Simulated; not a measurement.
Structures of equal composition on the (115) surface of germanium: 2 pairs of surface atoms bonded, Cl on both atoms of one pair (paired Ge at depth 0.0 Å), H elsewhere; 2 pairs of surface atoms bonded, Cl on both atoms of one pair (paired Ge at depth 1.1 Å), H elsewhere. The slabs share one bottom face, and each structure is named by its start. These are constructed structures in small cells; real faces may alloy, dewet or reconstruct in larger ones, and not all known structures of the face are among them. Slabs of about 15 Å with all that they carry, Fermi-Dirac smearing of 0.025 eV. Bottom of the slabs: built like the top, H on every dangling bond, free. Relaxed from the named starts with such symmetry as they have, on meshes of like density; energies extrapolated to zero smearing; no spin-orbit coupling, no U. Spin-polarised runs, if any, are marked in brackets, and their order is one that fits the cell; the others ran without spin. Where a second, spin-polarised start was run, the lower counts.

Method: PBE (plane waves to 420 eV, PAW).

Problem. Order them by energy per 1x1 cell (lowest first) at the level PBE.

Solution. 2 pairs of surface atoms bonded, Cl on both atoms of one pair (paired Ge at depth 1.1 Å), H elsewhere (0.000 eV, gap 0.90 eV on the mesh), 2 pairs of surface atoms bonded, Cl on both atoms of one pair (paired Ge at depth 0.0 Å), H elsewhere (0.025 eV, gap 0.93 eV on the mesh)
